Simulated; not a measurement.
1T (CdI2-type) PtTe2

These are r²SCAN-D4 (PAW) values and carry that method's errors.

Numerical settings: plane-wave cutoff 500 eV, 12×12×8 k mesh (along the axes of the cell as run), Fermi–Dirac smearing 0.05 eV, scalar-relativistic PAW data made under PBE.

Cell: relaxed at this level.

```json
{
 "equilibrium_volume_per_atom": "25.11 Å³/atom",
 "lattice_parameter_a": "4.044 Å",
 "c axis length": "5.319 Å"
}
```

Measured, for comparison: lattice constant a 4.026 Å, lattice parameter c 5.221 Å (temperature not stated, not corrected to a static lattice; as tabulated in Pelayo et al. (2023), arXiv:2312.15371). Computed (rounded) less measured: lattice constant a +0.4 %, lattice parameter c +1.9 %.

Spin–orbit coupling is not included.

The computed numbers hold no vibrational or temperature effects.
